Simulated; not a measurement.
Amorphous alumina (Al₂₄O₃₆), 60 atoms at 3.37 g/cm³, one PBE-relaxed geometry, zone centre. Methods: PBE, scalar-relativistic without spin-orbit coupling; HSE06, scalar-relativistic without spin-orbit coupling. Plane waves to 420 eV (r2SCAN 500 eV); exact exchange is cut at the cell's faces. At PBE the levels at the filled edge of the gap are localised (band-tail or defect states), and the nearest spread-out levels lie 4.2 eV apart at the zone centre. All rungs ran without spin polarisation.

A CHGNet melt-quench gave the starting glass, which DFT then relaxed. O atoms were pushed apart under 1.9 Å during the dynamics, to hinder bonds among them. It is the lowest in DFT energy of 2 quenches. It is a model cell: composition and starting density were chosen by hand, and all elements were melted together. No dispersion term was used. Its density started from a set value of 3.37 and ended at 3.37 g/cm³. The simulated quench (nominally 550 K/ps over its main leg) is rapid and tends to freeze in more defects than a deposited or slowly cooled glass has. A cell of this size samples the disorder only roughly. The volume was held where the preparation left it, at a PBE pressure of 1.8 GPa. Stress components on the final sampling reach 2.4 GPa.

The relaxation ran on one k-point at (1/4, 1/4, 1/4). At PBE the level gap is 3.73 eV on a 2×2×2 Γ-centred mesh, and the spacing at the zone centre alone 3.72 eV.

Problem. What zone-centre spacing does HSE06 give, roughly?

Solution. 5.47 eV (+1.75 eV against PBE).

The highest filled and the lowest empty state spread over these numbers of atoms (participation numbers): PBE: 5.8 and 54.3; HSE06: 5.7 and 53.7.
